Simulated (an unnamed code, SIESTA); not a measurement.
A SIESTA input for a self-consistent single point of BaF₂ (Fm-3m, 3 atoms in the cell) (DFT, GGA PBE with spin-orbit coupling, numerical atomic orbitals DZP, PseudoDojo PBE fully relativistic norm-conserving potentials (rewritten from UPF to PSML)):

```
# files in the folder: Ba.psml F.psml (PseudoDojo PBE fully relativistic)
SystemName  BaF2
SystemLabel BaF2

NumberOfAtoms                3
NumberOfSpecies              2
%block ChemicalSpeciesLabel
  1 56 Ba
  2 9 F
%endblock ChemicalSpeciesLabel
LatticeConstant              4.463887 Ang
%block LatticeVectors
     0.000000000    0.707106833    0.707106833
     0.707106833    0.000000000    0.707106833
     0.707106833    0.707106833    0.000000000
%endblock LatticeVectors
AtomicCoordinatesFormat      Ang
%block AtomicCoordinatesAndAtomicSpecies
     0.000000000    0.000000000    0.000000000  1
     1.578222500    1.578222500    1.578222500  2
     4.734667500    4.734667500    4.734667500  2
%endblock AtomicCoordinatesAndAtomicSpecies

XC.functional                GGA
XC.authors                   PBE
PAO.BasisSize                DZP
PAO.EnergyShift              0.01 Ry
MeshCutoff                   300 Ry
%block kgrid.MonkhorstPack
    5   0   0  0.0
    0   5   0  0.0
    0   0   5  0.0
%endblock kgrid.MonkhorstPack
OccupationFunction           FD
ElectronicTemperature        10 K
Spin                         spin-orbit
%block DM.InitSpin
  1 0.00 0.00 0.00
  2 0.00 0.00 0.00
  3 0.00 0.00 0.00
%endblock DM.InitSpin

MaxSCFIterations             150
SCF.Mixer.Method             Pulay
SCF.Mixer.Weight             0.1
SCF.Mixer.History            6
SCF.DM.Tolerance             1.0E-05
Diag.ParallelOverK           true
WriteForces                  true
Charge.Mulliken              end
```

Translate this input to the unnamed code.

One input that does it (others would too):

Unnamed-code input:
```yaml
# BaF2
crystal:
  lattice:
    - [0.00000000, 3.15644500, 3.15644500]
    - [3.15644500, 0.00000000, 3.15644500]
    - [3.15644500, 3.15644500, 0.00000000]
  atoms:
    - { symbol: Ba, position: [0.00000000, 0.00000000, 0.00000000] }
    - { symbol: F, position: [0.25000000, 0.25000000, 0.25000000] }
    - { symbol: F, position: [0.75000000, 0.75000000, 0.75000000] }
kpoints:
  mp_grid: { grid: [5, 5, 5] }
hamiltonian:
  xc: pbe
  pseudopotentials: { kind: paw }
magnetization:
  noncollinear: true
  spin_orbit: true
scf:
  occupations: { method: fixed }
output:
  forces: true
  eigenvalues: true
  stress: true
```

Basis, cutoffs, solver keys and any potentials are the target program's own. This input uses DFT, PBE with spin-orbit coupling, plane waves, default PAW files. Both were run: gap on the mesh 5.697 eV in SIESTA and 6.579 in the unnamed code; size of the net moment 0.00 μB/atom in SIESTA and 0.00 in the unnamed code.

On SIESTA: the starting cell comes from a database of computed structures (which also holds hypothetical and non-ambient phases and stackings), without a prior relaxation at this level. Its lattice was rescaled by a random factor within 2.5 % of one. Values carry the incompleteness of an atom-centred basis. The Ba basis has no 5d shell here, and the gap comes out well below the plane-wave one on the same cell and mesh.

On the unnamed code: the starting cell comes from a database of computed structures (which also holds hypothetical and non-ambient phases and stackings), without a prior relaxation at this level. Its lattice was rescaled by a random factor within 2.5 % of one.
